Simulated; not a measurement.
The reference is Tl in the hcp (Mg type) structure (space group P6_3/mmc, No. 194; a = 3.476 Å, c = 5.472 Å; relaxed with 0.1 eV smearing). Axes: x lies along a and z along c of the hexagonal cell.

Level of theory: PBEsol, PAW, 420 eV (no spin-orbit coupling).

It is then changed as follows: the cell is stretched by 3.00 % along x with no lateral relaxation; the atoms relax in the strained cell.

Problem. Predict the stress tensor and what it implies for the stiffness.

Solution. Stress of the strained cell less that of the base (GPa, compression positive):
```
   -1.1     0.0     0.0
    0.0    -0.9     0.0
    0.0     0.0    -0.8
```

Then −Δσ_ii/ε with ε = 0.0300 gives secant stiffness values (nonlinear terms included at this strain): C11 ≈ 35 GPa, C12 ≈ 32 GPa and C13 ≈ 27 GPa.

Whether these cells are dynamically stable was not tested.
